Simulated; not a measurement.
## (Pb,Sn)Se: Pb3SnSe4

A 16-atom cell of (Pb,Sn)Se started in the rock salt structure, site fractions Pb 0.750, Sn 0.250, short-range order -0.11 in the first shell of the mixed sites (0 is random, a negative value favours unlike neighbours), space group Cmmm at the end, an ordered arrangement that its symmetry holds.

The mixing enthalpy is taken against the end members in the rock salt type (which need not be the stable form of SnSe), relaxed in the same cell and mesh, with SnSe held in the symmetric form, which may not be a minimum.

Values marked by level come from PBE (plane waves to 420 eV, PAW); HSE06 (plane waves to 420 eV, PAW). Geometries and values that name no level are of the first. No spin–orbit coupling; with elements this heavy it can move edges by tenths of an eV. Its k-point mesh 4×4×4, Fermi–Dirac width 0.01 eV. HSE06 ran on meshes of its own (3×3×3); its edges and gaps are taken over the mesh and over extra points off it, mostly where PBE has its edges.

- volume per atom = 29.50 Å³
- Pb–Se bonds = 3.101 Å on average, from 3.090 to 3.123 (36)
- Se–Sn bonds = 3.057 Å on average, from 3.057 to 3.058 (12)
- mixing enthalpy per site of the mixed sublattice = 8 meV
- departure of the mean lattice parameter from Vegard's line = under 0.15 %, inside the noise of the relaxations
- PBE gap over the mesh and listed points off it = closed or nearly so
- HSE06 gap (3×3×3 mesh) = 0.36 eV

```
CELL_PARAMETERS angstrom
      0.00056     6.18013     6.17988
      6.18013     0.00056     6.17988
      6.18069     6.18069     0.00000
ATOMIC_POSITIONS crystal
  Pb 0.00000 0.00000 0.00000
  Pb 0.00000 0.00000 0.50000
  Pb 0.00000 0.50000 0.00000
  Pb 0.00000 0.50000 0.50000
  Pb 0.50000 0.00000 0.00000
  Pb 0.50000 0.00000 0.50000
  Sn 0.50000 0.50000 0.00000
  Sn 0.50000 0.50000 0.50000
  Se 0.25270 0.25270 0.24730
  Se 0.25270 0.25270 0.74730
  Se 0.25530 0.74470 0.25000
  Se 0.25530 0.74470 0.75000
  Se 0.74470 0.25530 0.25000
  Se 0.74470 0.25530 0.75000
  Se 0.74730 0.74730 0.25270
  Se 0.74730 0.74730 0.75270
```
